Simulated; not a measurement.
## Point defect Cu interstitial in epsilon TaN

Level of theory: PBE, PAW (plane waves to 420 eV). Set-up: 72-site cell; 4×4×4 Γ-centred k-points; start: void with 2N nearest; no spin–orbit coupling; no Hubbard U; not converged in cell size; the relaxation kept the symmetry of the starting site; flagged in the runs: a host that isn't quite at rest in this cell.

Neighbours after relaxation, in Å: of the Cu atom: N 1.89, N 1.89, Ta 2.17, Ta 2.17, Ta 2.38, Ta 2.38.

The name describes the start; the neighbours show where the atoms ended.

```json
[
 {"charge": "0", "moment (μB)": "quenched", "point group": "C2v", "largest move off a lattice site (Å)": "0.38"}
]
```

Point groups are those of the whole cell at tolerances of 0.03 and 0.1 Å ("near" where only the looser one holds); none is given for unsettled states.

Starting moments that weren't kept: charge 0 began with 1 μB and ended with 0.0.

Only this one start is shown, so a lower site or a distortion that breaks the symmetry isn't ruled out.

Flagged in the runs: a host that isn't quite at rest in this cell.
